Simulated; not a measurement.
Consider this model of amorphous Zn$_{30}$O$_{12}$N$_{12}$. The frame is taken from the quench, at a set temperature of 300 K (mean kinetic temperature of the stretch 325 K), run with the CHGNet potential and a short-range wall. O and N atoms were pushed apart under 1.9 Å during the dynamics, to hinder bonds among them. The volume is set by the preparation, not predicted. It is a model cell: composition and starting density were chosen by hand, and all elements were melted together. Levels lie close to the Fermi energy in this frame, and no moments were tried. The stretch lasted under a few ps.

```
Zn5N2O2
1.0
    8.62408     0.00000     0.00000
    0.00000     8.62408     0.00000
    0.00000     0.00000     8.62408
Zn O N
30 12 12
Cartesian
  4.85274   2.01891   4.26784
  2.31396   5.85015   5.14194
  3.98359   7.40200   7.97331
  0.65269   2.73011   0.80250
  6.49458   8.47121   5.72156
  7.94621   8.44527   0.64954
  5.61959   5.77898   5.26366
  0.08216   6.01667   2.50822
  4.15121   1.29943   7.41835
  3.81321   4.37605   0.37779
  6.36370   5.41852   2.10964
  4.59209   1.54689   1.54731
  7.26178   1.73489   6.84104
  1.74320   0.28522   0.82374
  1.09104   0.53966   6.54931
  3.80694   4.54913   3.36512
  0.77709   5.59668   8.44372
  7.64171   0.94324   3.26353
  0.07826   4.28827   6.36500
  7.35694   3.62862   4.03142
  5.85787   3.90294   6.75546
  5.05246   7.70799   2.14703
  1.44137   3.20448   3.38041
  2.00951   0.66281   3.76826
  2.72099   3.17560   6.35820
  6.69731   2.93571   0.51696
  2.64137   6.77683   2.12585
  4.07275   8.11895   5.29211
  6.76534   6.37968   7.91117
  8.28282   6.72055   5.03456
  3.61222   2.78753   2.81103
  1.01131   2.97063   5.34087
  6.66267   1.21744   1.58772
  6.65845   7.13750   1.16608
  2.78119   7.53223   3.95446
  3.81762   4.69114   5.38584
  8.52992   0.07725   4.94230
  1.97288   4.04977   8.23432
  1.64406   5.06288   3.48701
  0.89740   6.04824   6.48456
  5.65040   0.07817   3.83313
  7.77627   4.02216   2.03059
  6.40851   2.52781   5.28195
  0.89585   7.03482   1.13152
  0.95724   1.50006   2.44260
  7.02899   5.59245   4.05627
  0.07559   1.24606   8.07278
  5.37826   7.13227   6.68738
  3.35890   1.43211   5.61681
  4.38415   5.60095   1.81244
  2.85211   8.39123   6.82391
  7.53346   4.53490   7.85314
  4.87773   2.82676   8.37460
  3.62570   8.43718   1.03414
```

These are PBE, scalar-relativistic without spin-orbit coupling (plane waves to 420 eV, PAW) values and carry that method's errors. Sampling: one k-point at (1/4, 1/4, 1/4); Fermi-Dirac width 0.02 eV; no spin polarisation. One k-point is coarse where levels lie close to the Fermi energy, as here: forces can move by some tenths of an eV/Å on a denser mesh.

Problem. What static pressure (without the ions' kinetic part) does the frame have on this sampling and cutoff?

Solution. 6.47 GPa

Problem. Give the DFT forces beside those of the CHGNet potential, and the mean absolute difference of the components.

Solution. 
| atom | Fx | Fy | Fz | Fx CHGNet | Fy CHGNet | Fz CHGNet |
|---|---|---|---|---|---|---|
| Zn1 | -0.65 | -0.31 | -0.07 | -0.63 | -0.29 | 0.32 |
| Zn2 | -0.50 | 1.31 | 0.59 | -0.52 | 1.18 | 0.49 |
| Zn3 | 0.16 | -0.35 | 1.82 | -0.12 | -0.05 | 0.91 |
| Zn4 | 0.32 | 0.12 | -0.41 | 0.24 | -0.15 | -0.28 |
| Zn5 | 0.29 | 0.07 | -0.67 | 0.03 | -0.14 | -0.27 |
| Zn6 | -0.22 | 0.61 | -0.02 | 0.20 | 0.49 | -0.21 |
| Zn7 | -1.02 | 0.46 | 0.15 | -0.65 | 0.20 | 0.32 |
| Zn8 | -0.03 | -0.73 | 0.53 | -0.24 | -0.77 | 0.70 |
| Zn9 | 0.04 | 0.42 | 0.65 | 0.00 | 0.18 | 0.54 |
| Zn10 | -0.19 | -0.03 | 0.30 | -0.12 | -0.13 | 0.26 |
| Zn11 | -1.14 | -0.24 | -0.06 | -0.75 | -0.24 | 0.02 |
| Zn12 | -0.28 | 0.14 | -0.58 | -0.23 | 0.30 | -0.54 |
| Zn13 | 1.06 | 0.39 | 0.28 | 0.60 | 0.17 | 0.08 |
| Zn14 | 0.23 | 0.25 | 0.32 | -0.09 | 0.20 | 0.23 |
| Zn15 | 0.31 | -0.03 | -0.11 | 0.22 | 0.11 | 0.04 |
| Zn16 | 0.49 | 1.02 | -0.23 | 0.34 | 1.05 | -0.02 |
| Zn17 | 0.16 | 0.52 | 0.24 | 0.08 | 0.28 | 0.15 |
| Zn18 | 0.39 | 0.16 | -0.21 | 0.41 | -0.04 | 0.03 |
| Zn19 | 0.12 | -1.33 | -0.35 | -0.13 | -1.11 | -0.07 |
| Zn20 | 0.34 | 0.10 | -0.52 | 0.02 | 0.01 | -0.19 |
| Zn21 | -0.42 | -0.89 | 0.69 | -0.05 | -0.72 | 0.38 |
| Zn22 | 0.32 | -0.01 | 0.48 | 0.11 | -0.13 | 0.26 |
| Zn23 | -0.20 | -1.04 | -0.14 | -0.11 | -1.11 | -0.24 |
| Zn24 | 0.26 | -0.19 | 0.60 | 0.12 | -0.09 | 0.52 |
| Zn25 | -0.45 | 0.52 | 0.07 | -0.20 | 0.07 | 0.10 |
| Zn26 | 0.72 | 0.45 | 0.54 | 0.44 | 0.38 | 0.19 |
| Zn27 | 0.46 | -0.28 | -0.47 | 0.33 | -0.20 | -0.59 |
| Zn28 | -0.14 | -0.26 | -0.84 | 0.28 | 0.06 | -0.16 |
| Zn29 | -0.40 | -0.53 | 0.34 | -0.36 | -0.38 | 0.03 |
| Zn30 | 0.53 | 0.23 | 0.17 | 0.02 | 0.12 | 0.10 |
| O31 | 0.74 | -1.95 | 0.37 | 0.57 | -1.71 | -0.10 |
| O32 | -0.48 | 0.29 | 0.26 | -0.36 | 0.05 | 0.20 |
| O33 | -0.47 | 0.76 | 0.03 | -0.40 | 0.49 | -0.01 |
| O34 | 0.16 | -0.47 | -0.93 | 0.11 | -0.51 | -0.44 |
| O35 | -0.12 | -0.25 | 0.37 | -0.21 | -0.57 | 0.01 |
| O36 | 0.91 | -0.47 | 0.20 | 0.60 | -0.34 | 0.09 |
| O37 | -0.54 | -0.66 | 0.07 | -0.28 | -0.25 | -0.08 |
| O38 | 0.34 | -0.96 | 0.28 | 0.34 | -0.82 | 0.26 |
| O39 | -0.25 | 0.53 | -0.75 | -0.11 | 0.60 | -0.79 |
| O40 | -0.05 | 1.05 | -1.25 | 0.20 | 0.95 | -0.94 |
| O41 | -0.13 | -0.34 | 0.41 | -0.12 | -0.16 | 0.32 |
| O42 | 0.31 | -0.69 | -0.05 | 0.37 | -0.41 | -0.19 |
| N43 | 0.05 | 0.37 | 0.65 | 0.17 | 0.30 | 0.30 |
| N44 | 0.16 | 0.00 | -0.20 | -0.04 | 0.37 | -0.48 |
| N45 | -0.69 | 0.30 | -0.20 | -0.46 | 0.69 | -0.26 |
| N46 | 1.14 | 0.36 | -0.21 | 0.90 | 0.49 | -0.38 |
| N47 | -0.36 | 0.05 | 0.19 | 0.09 | 0.02 | 0.22 |
| N48 | 1.21 | -0.41 | -0.49 | 0.91 | -0.29 | -0.30 |
| N49 | -0.03 | 0.53 | -1.21 | 0.01 | 0.82 | -1.14 |
| N50 | -0.22 | -0.08 | 0.19 | -0.31 | 0.08 | 0.15 |
| N51 | -1.60 | 0.82 | -0.12 | -0.76 | 0.17 | 0.32 |
| N52 | -0.93 | 0.02 | 0.19 | -0.73 | 0.18 | 0.13 |
| N53 | 0.02 | 0.00 | -0.63 | -0.18 | 0.13 | -0.16 |
| N54 | 0.28 | 0.60 | -0.26 | 0.48 | 0.48 | 0.15 |
(forces in eV/Å)
Mean absolute difference 0.198 eV/Å against an r.m.s. DFT component of 0.56 eV/Å.
